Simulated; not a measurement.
System: antifluorite Na2Te. Method: r²SCAN (plane waves, PAW).

Numerical settings: plane-wave cutoff 500 eV, 8×8×8 k mesh, gaussian smearing 0.02 eV, scalar-relativistic PAW data made under PBE.

Cell (relaxed at this level):

```cif
data_Na2Te
_chemical_formula_sum 'Na2 Te1'
_space_group_name_H-M_alt 'P 1'
_space_group_IT_number 1
_cell_length_a 5.14674
_cell_length_b 5.14674
_cell_length_c 5.14674
_cell_angle_alpha 60.000
_cell_angle_beta 60.000
_cell_angle_gamma 60.000
loop_
_space_group_symop_operation_xyz
  'x, y, z'
loop_
_atom_site_label
_atom_site_type_symbol
_atom_site_fract_x
_atom_site_fract_y
_atom_site_fract_z
_atom_site_occupancy
Na1 Na 0.25000 0.25000 0.25000 1
Na2 Na 0.75000 0.75000 0.75000 1
Te1 Te 0.00000 0.00000 0.00000 1
```

Q: Predict the band gap.

A: 
* **band gap**: 2.67 eV (on the SCF k mesh)

Spin–orbit coupling is not included; with these elements it can move the gap by several tenths of an eV or more.

The computed numbers hold no vibrational or temperature effects.

It cost around 29 core-seconds (rough) of CPU time.
